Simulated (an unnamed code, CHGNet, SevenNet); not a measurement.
How well does each level of theory give the enthalpy of formation of CsCl-type CsCl?

Reference value: -2.295 eV/atom (measured, 298 K, copied from a table, unchecked, no zero-point or thermal correction; as tabulated in NASA TM-4513).

| level (code) | value (eV/atom) | difference (eV/atom) |
|---|---|---|
| CHGNet-r²SCAN | -2.256 | +0.039 |
| SevenNet-0 | -1.977 | +0.318 |
| SevenNet-l3i5 | -1.947 | +0.348 |
| LDA (unnamed code) | -2.174 | +0.121 |
| PBE (unnamed code) | -1.963 | +0.332 |
| PBEsol (unnamed code) | -2.008 | +0.287 |
| PBE-D3(BJ) (unnamed code) | -2.112 | +0.183 |
| PBE-D4 (unnamed code) | -2.067 | +0.228 |
| rVV10 (unnamed code) | -2.203 | +0.092 |
| r²SCAN (unnamed code) | -2.248 | +0.047 |
| HSE06 (unnamed code) | -2.059 | +0.236 |
| PBE0 (unnamed code) | -2.078 | +0.217 |

Leaving aside CHGNet-r²SCAN (doubt noted below), SevenNet-0 (doubt noted below), SevenNet-l3i5 (doubt noted below): Of the ranked levels r²SCAN (+0.047 eV/atom) comes nearest. Among them PBE (+0.332 eV/atom) misses by most. All 9 levels lie above the reference.

The measured value isn't corrected to a static lattice, so vibrations enter the comparison.  Density-functional levels without +SOC have no spin–orbit coupling, which shifts binding energies of heavy elements. CHGNet-r²SCAN, SevenNet-0, SevenNet-l3i5: a reference is a gas molecule, outside the model's training data. HSE06, PBE0: exact exchange on metals is sensitive to the k mesh and can open a false gap. Values are at the level's own relaxed cell; PBE0 at the r²SCAN cell. The unnamed code's density-functional and Hartree–Fock values are scalar-relativistic unless marked +SOC, with PAW data made under PBE.

Machine-learned potentials (CHGNet-r²SCAN, SevenNet-0, SevenNet-l3i5) are trained on DFT data: a solid inside that data is no test of them.

Differences are worked out from the printed values.

The unnamed code is a program for electronic structure.
